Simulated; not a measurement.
# Alloy series in Sr

Consider Sr in the fcc (Cu type) structure (space group Fm-3m, No. 225; a = 6.100 Å).

The other end (x = 1) is Y in the fcc (Cu type) structure (space group Fm-3m, No. 225; a model cell): 33.21 Å³/atom, gap zero; this end may not be an ambient phase.

Y replaces a fraction x of Sr; each row is one arrangement (x, atoms in the cell, starting space group or random), fully relaxed.

Method: r2SCAN (PAW; 500 eV plane waves; no spin-orbit coupling).

Notes on the quantities. mixing energy: to 0.01 eV only: unlike meshes or grids; deviation of the volume from the linear: Vegard-type) interpolation.

| change | mixing energy | shortest interatomic distance | deviation of the volume from the linear |
|---|---|---|---|
| base | – | 4.313 Å | – |
| x(Y) = 0.333, 3 atoms, P-3m1 | +0.20 eV/atom | 3.936 Å | -5.3 % |
| x(Y) = 0.5, 4 atoms, I4_1/amd | +0.24 eV/atom | 3.764 Å | -8.7 % |
| x(Y) = 0.5, 2 atoms, P4/mmm | +0.28 eV/atom | 3.740 Å | -6.8 % |
| x(Y) = 0.5, 4 atoms, C2/m | +0.20 eV/atom | 3.423 Å | -7.1 % |
| x(Y) = 0.667, 3 atoms, Immm | +0.21 eV/atom | 3.683 Å | -6.3 % |
| x(Y) = 0.667, 3 atoms, I4/mmm | +0.12 eV/atom | 3.481 Å | -4.8 % |

Each cell is one ordered arrangement of few atoms, which overstates ordering effects compared with a random alloy. No phonon test of stability was made. The final runs are not spin-polarised. An odd electron count without spin: Sr2Y and SrY. Sr2Y, SrY and SrY2 have a high density of states at the Fermi level and may be magnetic at this level. Under x(Y) = 0.5, 4 atoms, I4_1/amd the cell changed shape so far that it is another structure. This is not the structure that Y has at room temperature and ambient pressure.
